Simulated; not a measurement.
Functionals compared on the (110) surface of Ti3AlC in its 1x1 cell (cut with top plane Al + C + Ti, bottom plane 2 Ti), outermost plane spacing 1.48 Å in the ideal cut, in the program (plane waves, PAW). The structure was relaxed with PBE; the other rows are single points on it, each with its references at the same level. Cutoff 420 eV. The surface energy is the mean of two unlike faces.

Slab: 20 atoms, C4Al4Ti12, 10.3 Å thick at the start (thin: gaps and levels are the slab's own); k 9x7x1, smearing 0.1 eV, dipole-corrected; all atoms relaxed; symmetry of the start imposed; no spin, no spin-orbit, no U. These notes are the PBE run's.

```
functional  surface energy (J/m²)  work function of the top face (eV)         rough cost of the single point
----------  ---------------------  ----------------------------------  -------------------------------------
PBE                          2.57                                3.67                                      –
LDA                           [?]                                 [?]                 roughly 3 core-minutes
PBEsol                       2.81                                3.71            very roughly 3 core-minutes
RPBE                         2.40                                3.55  about 3 core-minutes (a rough figure)
```

### Question
Complete the blanks.

### Answer

- LDA, surface energy (J/m²): 2.93
- LDA, work function of the top face (eV): 3.93

The program is an electronic-structure code.
